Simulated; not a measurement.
The reference is Hf$_{3}$N$_{4}$ (space group I-43d, No. 220; a = 6.651 Å). Axes: x, y, z lie along the cube axes.

Level of theory: PBEsol, without spin-orbit coupling.

One thing is altered: a pure shear with ε_xy = ε_yx = 0.0188, atoms relaxed at fixed cell.

Q: Predict the stress tensor and what it implies for the stiffness.

A: Stress of the strained cell less that of the base (GPa, compression positive):
```
   0.90   -5.30    0.00
  -5.30    0.90    0.00
   0.00    0.00    0.21
```

Then −Δσ/γ with γ = 2ε = 0.0376 gives secant stiffness values (nonlinear terms included at this strain): C66 ≈ 141 GPa.

As a check, the harmonic strain energy −½ V₀ Δσ:ε is 6.5 meV/atom; the computed energy rise is 6.6 meV/atom.

Stability against distortions was not tested.
